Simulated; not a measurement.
A bare TaN wire along [100], square section, 50 atoms a period, relaxed period 4.248 Å, atoms relaxed at each strain.

```json
[
 {"strain": "-0.015", "energy (meV a period)": "+255.3", "axial force (nN)": "-12.89"},
 {"strain": "+0.015", "energy (meV a period)": "+240.2", "axial force (nN)": "+11.92"}
]
```

Computed with PBE (plane waves to 420 eV, PAW). Mesh 1×1×14. No spin polarisation, so a magnetic state wasn't tested. Isolated but for its images some 10 Å away. An idealised model, cut from the rock-salt lattice, which isn't TaN's stable phase (that is hexagonal). Only distortions within the start's symmetry and period were free. Values not marked SOC lack spin–orbit coupling. Buckling under compression is shut out by symmetry and the short period. Energies are free energies at a Fermi–Dirac width of 0.05 eV, from the unstrained cell.

Largest distance between nuclei across the axis 12.2 Å.

Task: Work out the axial stiffness dF/dε in two ways, and what it means for a modulus.

Result: From the forces: (+11.92 − (-12.89))/0.030 = 827 nN. From the energies: (E₊ + E₋)/(ε² c) = 0.4955 eV/(0.015² × 4.248 Å) = 518.4 eV/Å = 831 nN. The two agree to within 1 %. A modulus needs an area, which is a convention at this size: a disc as wide as the nuclei along the square's diagonal (12.2 Å) gives 707 GPa, one 2.5 Å wider 487 GPa.
